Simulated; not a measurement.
For GeS2 (model structure, started from the anatase type, I4₁/amd, No. 141, 6 atoms in the cell), PBEsol (PAW) gives:

```
Item                           Result
---------------------  --------------
lattice parameter a           5.017 Å
lattice parameter c           9.834 Å
enthalpy of formation  -0.047 eV/atom
```

Problem. What does PBE-D3(BJ) (PAW) give for the same quantities?

Solution. 
- lattice constant a: 5.049 Å (increases by 0.6 %)
- lattice parameter c: 9.667 Å (drops by 1.7 %)
- formation enthalpy: -0.049 eV/atom (moves by -0.002 eV/atom)

Changes are worked out from the printed values.

Unless a cell is named, each level is at its own relaxed cell (PBEsol 20.63, PBE-D3(BJ) 20.53 Å³/atom).

The program's density-functional and Hartree–Fock values are scalar-relativistic unless marked +SOC, with PAW data made under PBE.

A model structure was made by putting elements into a prototype or built by hand; it is no filed structure, need not be a known phase, and can be a saddle point held by its symmetry.
